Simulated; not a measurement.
Input and output of a self-consistent single point for Ti₃Nb (Amm2, 4 atoms in the cell) (unnamed code).

Method of the run: LDA (PW92) with spin-orbit coupling, PAW files made with PBE (plane waves; the unnamed code).

```xyz
4
Lattice="9.0470 0.0000 0.0000 0.0000 1.6060 2.4104 0.0000 -1.6060 2.4104" Properties=species:S:1:pos:R:3 pbc="T T T"
Ti     0.0000     0.0000     0.8806
Ti     2.2477     0.0000     3.8149
Ti     6.7993     0.0000     3.8149
Nb     4.5235     0.0000     1.1312
```

Reference input (self-consistent single point, DFT, LDA (PW92), plane waves, PAW files made with PBE): kpoints.mp_grid.grid = 3 10 10; hamiltonian.xc = lda; hamiltonian.pseudopotentials = {kind: paw} (the program's default PAW files); scf.occupations.method = fermi_dirac; scf.occupations.width = 0.1 eV. This run's input differs from it in these lines:

Unnamed-code input:
```diff
@@ -17,3 +17,6 @@
     paw: { folder: ./paw }
-    kind: paw
+    kind: paw_fr
+magnetization:
+  noncollinear: true
+  spin_orbit: true
 scf:
```

Output (repeated stretches shortened):

```
SCF iter   1: F=—  HF=-11797.127422 eV  |F-HF|=—  |Δ(HF+E_count)|=         —  Δρ=8.65e-2  dr2=3.66e1  dr2_m=0.00e0 (ungated)  ethr=3.10e-3  |M|=0.00e0 ∫|m|=0.00e0 μB  |m|>n=0.0e0 m-floor=0.0e0 τ_xc=0.0e0  β_m=0.30  ⟨swp⟩=6.1  Hψ=16893  notcnv=0
all-band conjugate gradients solve this SCF's bands
preconditioner: auto → Kerker (q_TF=auto, 2.571 Å⁻¹)
spin=Noncollinear: Kerker preconditioning applied to the charge; magnetization (m_x, m_y, m_z) channels mix plain (no charge-response kernel on spin).
   [... lines left out ...]
SCF iter   9: F=—  HF=-11794.514231 eV  |F-HF|=—  |Δ(HF+E_count)|=   5.98e-7  Δρ=3.55e-5  dr2=1.64e-6  dr2_m=0.00e0 (ungated)  ethr=4.74e-8  |M|=0.00e0 ∫|m|=0.00e0 μB  |m|>n=0.0e0 m-floor=0.0e0 τ_xc=0.0e0  β_m=0.92  ⟨swp⟩=1.0  Hψ=3733  notcnv=0
SCF iter  10: F=-11794.514231 eV  HF=-11794.514231 eV  |F-HF|=8.14e-8  |Δ(HF+E_count)|=   1.45e-7  Δρ=6.89e-6  dr2=9.44e-8  dr2_m=0.00e0 (ungated)  ethr=2.04e-10  |M|=0.00e0 ∫|m|=0.00e0 μB  |m|>n=0.0e0 m-floor=0.0e0 τ_xc=0.0e0  ⟨swp⟩=6.6  Hψ=14610  notcnv=0
SCF 1 converged in 10 iterations: F = -11794.514231 eV  dr2 = 9.44e-8
Magnetization: |M| = 0.0000 μB,  M = (+0.0000, +0.0000, +0.0000) μB
Absolute magnetization: 0.0000 μB (∫|m|)
  site 0: m = (+0.0000, +0.0000, +0.0000) μB, |m| = 0.0000 μB  (R = 1.16 Å)
  site 1: m = (+0.0000, +0.0000, +0.0000) μB, |m| = 0.0000 μB  (R = 1.15 Å)
  site 2: m = (+0.0000, +0.0000, +0.0000) μB, |m| = 0.0000 μB  (R = 1.15 Å)
  site 3: m = (+0.0000, +0.0000, +0.0000) μB, |m| = 0.0000 μB  (R = 1.15 Å)
Free energy (F): -11794.514231 eV
Internal energy: -11794.301004 eV  (E = F + TS)
E sigma→0 (E₀):  -11794.407618 eV
Entropy (-TS):   -0.213227 eV (-53.307 meV/atom)
Fermi energy:    14.028525 eV
--- Forces (eV/Å), atoms counted from 1 ---
  atom   1  Ti     0.00000000     0.00000000    -0.02111828
  atom   2  Ti     0.04368846     0.00000000    -0.06047732
   [... lines left out ...]
  atom   4  Nb     0.00000000     0.00000000     0.14207977
--- Stress (GPa, compression-positive) ---
       -8.632074       0.000000       0.000000
        0.000000      -8.194752       0.000000
        0.000000       0.000000      -9.292538
  P = ⅓ Tr σ = -8.7065 GPa (-87.065 kbar)
  The stress holds the Pulay correction. Without it, at fixed plane waves, as pw.x and ABINIT print it: P = -8.7302 GPa
```

The run converged in 10 iterations. Against the reference run the pressure stays at -8.71 GPa and the largest force stays at 0.142 eV/Å.

The starting cell comes from a database of computed structures (which also holds hypothetical and non-ambient phases and stackings), without a prior relaxation at this level. With a pressure of about -9 GPa the cell is away from its equilibrium volume at this level. The unnamed code's pressure includes its estimate of the finite-basis (Pulay) stress.

Cost on one core of a shared machine: roughly 40 s.
